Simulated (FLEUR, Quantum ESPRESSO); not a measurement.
One structure in several programs: ErH3 (P6_3/mmc, 8 atoms in the cell)

Self-consistent single point, at a second geometry (lattice scaled by 0.98). First geometry:

```yaml
crystal:
  lattice:
    - [3.48320, 0.00000, 0.00000]
    - [-1.74160, 3.01654, 0.00000]
    - [0.00000, 0.00000, 5.90347]
  atoms:
    - { symbol: Er, position: [0.66667, 0.33333, 0.75000], spin: 3.0 }
    - { symbol: Er, position: [0.33333, 0.66667, 0.25000], spin: 3.0 }
    - { symbol: H, position: [0.00000, 0.00000, 0.00000] }
    - { symbol: H, position: [0.00000, 0.00000, 0.50000] }
    - { symbol: H, position: [0.66667, 0.33333, 0.40272] }
    - { symbol: H, position: [0.33333, 0.66667, 0.59728] }
    - { symbol: H, position: [0.33333, 0.66667, 0.90272] }
    - { symbol: H, position: [0.66667, 0.33333, 0.09728] }
```
(The spins are starting values, not results; FLEUR started from 2.0 μB on each Er.)

Shared settings, as Quantum ESPRESSO writes them: occupations = smearing; smearing = gaussian; degauss = 0.0099958 Ry; nspin = 2; K_POINTS = automatic 7 7 4 0 0 0. Potentials and cutoffs stand in the table.

| code | model | largest force (eV/Å) | size of the net moment (μB/atom) | cutoff |
|---|---|---|---|---|
| FLEUR | LDA (Perdew-Zunger), all-electron FLAPW (FLEUR), scalar-relativistic valence | 0.371 | 0.63 | Kmax 4 1/bohr |
| Quantum ESPRESSO | LDA (PZ), SSSP 1.1.2 efficiency (PBE) pseudopotentials | 0.278 | 0.66 | 55 Ry |

On FLEUR's run: spin-orbit coupling is off. The magnetic order is the one reached from the typed start; others were not searched systematically. With U or open f shells several self-consistent states can exist. The f electrons are in the valence without U or exact exchange, which can misplace them near the Fermi level. Spin-orbit terms, which matter for f shells, are left out.

The spread over the programs that give each value: largest force within 0.093 eV/Å; size of the net moment within 0.03 μB/atom. Quantum ESPRESSO's potentials were generated for PBE but are used here with LDA, so part of the spread can come from that mismatch and not from the programs.

FLEUR treats all electrons, but the usual bases taken here (sphere radii, linearisation, local orbitals, empty states) were not tested for convergence, so the values are no reference for the others.

The starting cell comes from a database of computed structures (which also holds hypothetical and non-ambient phases and stackings), without a prior relaxation at this level. Its lattice was rescaled by a random factor within 2.5 % of one. For this run, on top of that: lattice scaled by 0.98.

Left out of this page: unnamed code (with a known weakness of the program).
